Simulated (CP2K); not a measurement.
Input and output of a self-consistent single point for MgAl2Si2 (P-3m1, 5 atoms in the cell) (CP2K)

Method: PBEsol, GPW, DZVP-MOLOPT-SR-GTH basis, GTH-PBE potentials (GTH_POTENTIALS) in CP2K 2026.2.

The input file:

```
&GLOBAL
  PROJECT scf
  RUN_TYPE ENERGY_FORCE
  PRINT_LEVEL LOW
&END GLOBAL
&FORCE_EVAL
  METHOD Quickstep
  STRESS_TENSOR ANALYTICAL
  &DFT
    BASIS_SET_FILE_NAME BASIS_MOLOPT
    POTENTIAL_FILE_NAME GTH_POTENTIALS
    &QS
      METHOD GPW
      EPS_DEFAULT 1E-10
    &END QS
    &MGRID
      CUTOFF 1000
      REL_CUTOFF 50
      NGRIDS 5
    &END MGRID
    &SCF
      SCF_GUESS ATOMIC
      EPS_SCF 1E-6
      MAX_SCF 100
      ADDED_MOS 5
      &DIAGONALIZATION
        ALGORITHM STANDARD
      &END DIAGONALIZATION
      &MIXING
        METHOD BROYDEN_MIXING
        ALPHA 0.3
        NBUFFER 12
        BETA 1.5
      &END MIXING
      &SMEAR ON
        METHOD MARZARI_VANDERBILT
        SIGMA [eV] 0.1
      &END SMEAR
    &END SCF
    &KPOINTS
      SCHEME MACDONALD 8 8 4 0.0625 0.0625 0.125
    &END KPOINTS
    &XC
      &XC_FUNCTIONAL
        &PBE
          PARAMETRIZATION PBESOL
        &END PBE
      &END XC_FUNCTIONAL
    &END XC
    &PRINT
      &MO
        EIGENVALUES T
        OCCUPATION_NUMBERS T
        NDIGITS 8
        FILENAME mo
        &EACH
          QS_SCF 0
        &END EACH
        ADD_LAST NUMERIC
      &END MO
      &MULLIKEN OFF
      &END MULLIKEN
    &END PRINT
  &END DFT
  &SUBSYS
    &CELL
      A 4.08338000 0.00000000 0.00000000
      B -2.04169000 3.53631100 0.00000000
      C 0.00000000 0.00000000 6.67946000
      PERIODIC XYZ
    &END CELL
    &COORD
      SCALED
      Mg       0.00000000     0.00000000     0.00000000
      Al       0.33333300     0.66666700     0.63470000
      Al       0.66666700     0.33333300     0.36530000
      Si       0.33333300     0.66666700     0.24367000
      Si       0.66666700     0.33333300     0.75633000
    &END COORD
    &KIND Mg
      BASIS_SET DZVP-MOLOPT-SR-GTH-q10
      POTENTIAL GTH-PBE-q10
    &END KIND
    &KIND Al
      BASIS_SET DZVP-MOLOPT-SR-GTH-q3
      POTENTIAL GTH-PBE-q3
    &END KIND
    &KIND Si
      BASIS_SET DZVP-MOLOPT-SR-GTH-q4
      POTENTIAL GTH-PBE-q4
    &END KIND
  &END SUBSYS
  &PRINT
    &FORCES ON
    &END FORCES
    &STRESS_TENSOR ON
    &END STRESS_TENSOR
  &END PRINT
&END FORCE_EVAL
```

Log, with long lists cut:

```
 GLOBAL| Method name                                                        CP2K
 GLOBAL| Project name                                                        scf
 GLOBAL| Run type                                                   ENERGY_FORCE

 TOTAL NUMBERS AND MAXIMUM NUMBERS

  Total number of            - Atomic kinds:                                   3
                             - Atoms:                                          5
                             - Shell sets:                                     5
                             - Shells:                                        25
                             - Primitive Cartesian functions:                 23
                             - Cartesian basis functions:                     65
                             - Spherical basis functions:                     61

  Maximum angular momentum of- Orbital basis functions:                        2
                             - Local part of the GTH pseudopotential:          2
                             - Non-local part of the GTH pseudopotential:      2

 SCF PARAMETERS         Density guess:                                    ATOMIC
                        max_scf:                                             100
                        max_diis:                                              4
                        eps_scf:                                        1.00E-06
                        eps_diis:                                       1.00E-01
                        eps_eigval:                                     1.00E-05
                        level_shift [a.u.]:                             0.000000
                        added MOs                                         5    0
                        Mixing method:                            BROYDEN_MIXING
                                                charge density mixing in g-space
                        Smear method:                         MARZARI_VANDERBILT
                        Smearing width (sigma) [a.u.]:                  3.67E-03
                        Accuracy threshold:                             1.00E-10
                        No outer SCF

 Extrapolation method: initial_guess

 Number of electrons:                                                         24
 Number of occupied orbitals:                                                 12
 Number of molecular orbitals:                                                17

 Number of orbital functions:                                                 61
 Number of independent orbital functions:                                     61

 SCF WAVEFUNCTION OPTIMIZATION

  Step     Update method      Time    Convergence         Total energy    Change
     1 NoMix/Diag. 0.30E+00      -     1.81253577       -75.5904577689 -7.56E+01
     2 Broy./Diag. 0.30E+00      -     0.01698189       -75.4398339593  1.51E-01
     3 Broy./Diag. 0.30E+00      -     0.10330572       -75.0609628068  3.79E-01
     4 Broy./Diag. 0.30E+00      -     0.00781480       -75.1339425793 -7.30E-02
     5 Broy./Diag. 0.30E+00      -     0.01795715       -75.1731647072 -3.92E-02
     6 Broy./Diag. 0.30E+00      -     0.00274330       -75.1493660482  2.38E-02
     7 Broy./Diag. 0.30E+00      -     0.00129875       -75.1262199556  2.31E-02
   [... 9 lines left out ...]
    17 Broy./Diag. 0.30E+00      -     0.00003325       -75.1268659054 -2.23E-06
    18 Broy./Diag. 0.30E+00      -     0.00003246       -75.1268672818 -1.38E-06
    19 Broy./Diag. 0.30E+00      -     0.00001373       -75.1268695193 -2.24E-06
    20 Broy./Diag. 0.30E+00      -     0.00000818       -75.1268717393 -2.22E-06
    21 Broy./Diag. 0.30E+00      -     0.00000064       -75.1268722857 -5.46E-07

  *** SCF run converged in    21 steps ***

  Electronic density on regular grids:        -23.9999999721        0.0000000279
  Core density on regular grids:               23.9999999969       -0.0000000031
  Total charge density on r-space grids:        0.0000000248
  Total charge density g-space grids:           0.0000000248

  Overlap energy of the core charge distribution:               0.00000000000110
  Self energy of the core charge distribution:               -178.14648173511179
  Core Hamiltonian energy:                                     49.73982544170980
  Hartree energy:                                              65.70324162091592
  Exchange-correlation energy:                                -12.42339700144120
  Smearing free energy correction:                             -0.00006061175473
  Fermi energy:                                                 0.21822689535448

  Total energy:                                               -75.12687228566718

 ENERGY| Total FORCE_EVAL ( QS ) energy [hartree]            -75.126872391340612

 FORCES| Atomic forces [hartree/bohr]
 FORCES|   Atom     x               y               z               |f|
 FORCES|      1 -5.77796782E-09  1.80072968E-05 -1.97745568E-05   2.67450157E-05
 FORCES|      2  5.71511213E-07 -3.44958493E-07 -2.40196210E-03   2.40196219E-03
 FORCES|      3 -5.71514240E-07  3.12024895E-07  2.40189024E-03   2.40189033E-03
 FORCES|      4  2.29643377E-06 -1.28151462E-06 -2.54047109E-04   2.54060720E-04
 FORCES|      5 -2.29643011E-06  1.32404445E-06  2.54128104E-04   2.54141929E-04
 FORCES| Sum    -5.77733597E-09  1.80168930E-05 -1.97654168E-05
 FORCES| Total atomic force                                       2.67447223E-05

 STRESS| Analytical stress tensor [bar]
 STRESS|                        x                   y                   z
 STRESS|      x        8.61907736510E+02  -1.96397065951E+02   6.15853714620E+00
 STRESS|      y       -1.96397065951E+02   6.34711675257E+02  -3.40365287201E+00
 STRESS|      z        6.15853714620E+00  -3.40365287201E+00  -1.09492358457E+03
 STRESS| 1/3 Trace                                             1.33898609066E+02
```

The run converged in 21 iterations. In this trigonal crystal the xx and yy stresses should be equal and xy zero. The differences printed here are numerical artefacts, as large as the mean stress itself, so neither the in-plane anisotropy nor the small pressure should be read as physical.

The starting cell comes from a database of computed structures (which also holds hypothetical and non-ambient phases and stackings), without a prior relaxation at this level. Values carry the incompleteness of an atom-centred basis. The potentials were made for another functional than the one used.

Cost on one core of a shared machine: roughly 50 s.
